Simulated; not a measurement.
```yaml
crystal:
  lattice:
    - [4.16081, 4.16103, 0.00004]
    - [-4.16077, 4.16100, -0.00003]
    - [0.00007, 0.00001, 8.31381]
  atoms:
    - { symbol: Ba, position: [0.99538, 0.99968, 0.00701] }
    - { symbol: Ba, position: [0.99562, 0.99965, 0.49451] }
    - { symbol: Ba, position: [0.49554, 0.49965, 0.00705] }
    - { symbol: Ba, position: [0.49543, 0.49971, 0.49452] }
    - { symbol: Ge, position: [0.49534, 0.99964, 0.25082] }
    - { symbol: Zr, position: [0.49542, 0.99968, 0.75082] }
    - { symbol: Zr, position: [0.99534, 0.49961, 0.25077] }
    - { symbol: Zr, position: [0.99540, 0.49966, 0.75078] }
    - { symbol: O, position: [0.49527, 0.99969, 0.01391] }
    - { symbol: O, position: [0.49541, 0.99964, 0.48769] }
    - { symbol: O, position: [0.99543, 0.49964, 0.00291] }
    - { symbol: O, position: [0.99516, 0.49967, 0.49870] }
    - { symbol: O, position: [0.25395, 0.75888, 0.25082] }
    - { symbol: O, position: [0.24921, 0.74707, 0.75093] }
    - { symbol: O, position: [0.73685, 0.24037, 0.25084] }
    - { symbol: O, position: [0.74159, 0.25207, 0.75094] }
    - { symbol: O, position: [0.25471, 0.24101, 0.25082] }
    - { symbol: O, position: [0.24281, 0.24583, 0.75064] }
    - { symbol: O, position: [0.73605, 0.75823, 0.25075] }
    - { symbol: O, position: [0.74787, 0.75347, 0.75077] }
```

These are PBE (plane waves to 420 eV, PAW) values and carry that method's errors. Spin–orbit coupling is left out; PBE gaps are too small against experiment. Its k-point mesh 4×4×3, Fermi–Dirac width 0.01 eV.

Give the composition and order of this alloy cell, and its volume, bond lengths and gap.

A 20-atom cell of Ba(Zr,Ge)O3 started in the perovskite structure, site fractions Zr 0.750, Ge 0.250, short-range order -0.33 among the nearest mixed sites of the first mixed sublattice (0 is random, a negative value favours unlike neighbours), space group P4/m at the end, an ordered arrangement.
The volume per atom is 14.39 Å³ and the Ba–O bonds (within 1.22 times the sum of covalent radii) is 2.942 Å on average, from 2.902 to 2.998 (48). The Ba–Zr distance (a contact between cations, not a bond; within 1.22 times the sum of covalent radii) comes out as 3.613 Å on average, from 3.571 to 3.634 (24). The O–Zr bonds (within 1.22 times the sum of covalent radii) comes out as 2.108 Å on average, from 2.061 to 2.188 (18), the Ba–Ge distance (again a contact between cations; within 1.22 times the sum of covalent radii) is 3.573 Å on average, from 3.571 to 3.574 (8) and the relaxed cell is still a perovskite, with twelve O around each Ba and six around each Zr. The PBE gap over the mesh and listed points off it is 3.17 eV.
